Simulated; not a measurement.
MoSi2, response to strain

The parent structure is MoSi2 (space group I4/mmm, No. 139; a = 3.217 Å, c = 7.875 Å; relaxed with 0.1 eV smearing). Axes: x, y, z lie along a, b, c of the conventional cell.

Strains are applied to the cell and any free atomic positions relax; under biaxial strain the out-of-plane vector relaxes too.

All numbers come from PBE (plane waves to 420 eV, PAW, no spin-orbit coupling), earlier PAW set.

Candidates:
(a) biaxial strain +0.62 %, plane normal [001], relaxed out of plane
(b) uniaxial strain ε_yy = −1.34 %
(c) biaxial strain −2.44 %, plane normal [001], relaxed out of plane

Notes on the quantities. energy relative to the base: free energy F.

Q: Order them by energy relative to the base, lowest first.

A: (a) biaxial strain +0.62 %, plane normal [001], relaxed out of plane (+1.5 meV/atom), (b) uniaxial strain ε_yy = −1.34 % (+3.0 meV/atom), (c) biaxial strain −2.44 %, plane normal [001], relaxed out of plane (+25 meV/atom)

Whether these cells are dynamically stable was not tested. All final runs are without spin polarisation.

The program is a first-principles code.
